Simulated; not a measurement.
## Mg2Ge: response to strain

The parent structure is Mg$_{2}$Ge in the anti-fluorite structure (space group Fm-3m, No. 225).

```yaml
crystal:
  lattice:
    - [0.00000, 3.14325, 3.14325]
    - [3.14325, 0.00000, 3.14325]
    - [3.14325, 3.14325, 0.00000]
  atoms:
    - { symbol: Mg, position: [0.25000, 0.25000, 0.25000] }
    - { symbol: Mg, position: [0.75000, 0.75000, 0.75000] }
    - { symbol: Ge, position: [0.00000, 0.00000, 0.00000] }
```

Cartesian axes are those of the cell as printed.

Strains are applied to the cell and any free atomic positions relax.

Method: LDA, PAW, 420 eV (no SOC).

Notes on the quantities. energy relative to the base: free energy F.

```csv
uniaxial strain ε_zz (%),energy relative to the base (meV/atom)
0,0.0
0.5,0.2
1,?
1.5,1.7
2,3.0
2.5,4.6
```

**Question.** Fit ΔE = Aε² + Bε³ (ε in %) to the rows shown and predict the withheld row.

**Answer.** Least squares on the printed values gives A = 0.794 and B = -0.023 meV/atom (largest residual 0.0 meV/atom); this predicts 0.8 meV/atom, and the run gives 0.8 meV/atom, in agreement.

Whether these cells are dynamically stable was not tested.
